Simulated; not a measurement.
The reference is HfO$_{2}$ in the fluorite structure (space group Fm-3m, No. 225).

```xyz
3
Lattice="0.0000 2.5219 2.5219 2.5219 0.0000 2.5219 2.5219 2.5219 0.0000" Properties=species:S:1:pos:R:3 pbc="T T T"
Hf     0.0000     0.0000     0.0000
O      1.2609     1.2609     1.2609
O      3.7828     3.7828     3.7828
```

Cartesian axes are those of the cell as printed.

Calculations: PBEsol (PAW; 420 eV plane waves; no SOC).

Strains are applied to the cell and any free atomic positions relax.

One change was made to it. Results:

| quantity | base | after |
|---|---|---|
| energy relative to the base (free energy F) | 0 meV/atom | +3.8 meV/atom |
| shortest interatomic distance | 2.184 Å | 2.164 Å |
| pressure (mean of the normal stresses, compression positive) | 0.00 GPa | 0.21 GPa |

**Question.** Which of these changes matches the shifts?
A. tensor shear ε_xy = +0.29 %
B. tensor shear ε_xy = +2.00 %
C. tensor shear ε_xy = +1.43 %

**Answer.** B, tensor shear ε_xy = +2.00 %. For comparison, the energy relative to the base in the other runs: tensor shear ε_xy = +1.43 % gives +1.9 meV/atom; tensor shear ε_xy = +0.29 % gives +0.1 meV/atom.

No phonon test of stability was made. This is not the structure that HfO2 has at room temperature and ambient pressure.
